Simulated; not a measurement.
We look at the strain energy of Ge, cell A over cell B. The value is E(A) − E(B), in meV per atom.

A: Ge (distorted diamond, Imma), 4 atoms in the cell, strained: lattice held at the given values, k-point mesh 5×8×7 on the run's own vectors.
```yaml
crystal:
  lattice:
    - [5.56100, 0.00000, 0.00000]
    - [0.00000, 3.93222, 0.00000]
    - [0.00000, 0.00000, 4.07060]
  atoms:
    - { symbol: Ge, position: [0.99729, 0.00000, 0.00000] }
    - { symbol: Ge, position: [0.25271, 0.50000, 0.00000] }
    - { symbol: Ge, position: [0.49729, 0.50000, 0.50000] }
    - { symbol: Ge, position: [0.75271, 0.00000, 0.50000] }
```

B: Ge (diamond, Fd-3m), 2 atoms in the cell, k-point mesh 10×10×10 on the run's own vectors.
```
CELL_PARAMETERS angstrom
      0.00000     2.87995     2.87995
      2.87995     0.00000     2.87995
      2.87995     2.87995     0.00000
ATOMIC_POSITIONS crystal
  Ge 0.50000 0.50000 0.50000
  Ge 0.75000 0.75000 0.75000
```

Computed with an electronic-structure code (plane waves, PAW), the program's default PAW set, cutoff 420 eV, 500 eV for r2SCAN. The structures are at rest with PBE, within the held lattices; other levels are single points on them. HSE06 runs on coarser k-point meshes, mended by the PBE difference between the two meshes. Neutral cells; Fermi-Dirac smearing of at most 0.05 eV in the solids, energies taken to zero width. The lattices are those relaxed with PBE or held as stated, so at other levels the solids can be strained, which adds to the spread. A dispersion term (D3(BJ), or D4 for r2SCAN) was computed beside these levels and is taken off wherever the name lacks it. Nuclei at rest; no vibrational terms. The state moves with the level: A is free of partly filled levels with HSE06 but metallic or partly filled with PBE.

Q: Estimate the value that HSE06 returns for this input.

A: 5 meV/atom for A less B, so Ge (diamond, Fd-3m) (B) lies lower.

Q: List the value at the remaining levels and say how far they part.

A: 
| Functional | value (meV/atom) | less HSE06 |
|---|---|---|
| PBE | 31 | 26 |
| r2SCAN | 2 | -3 |

The levels span 29 meV/atom, from r2SCAN (2) to PBE (31).

The program is an electronic-structure code.
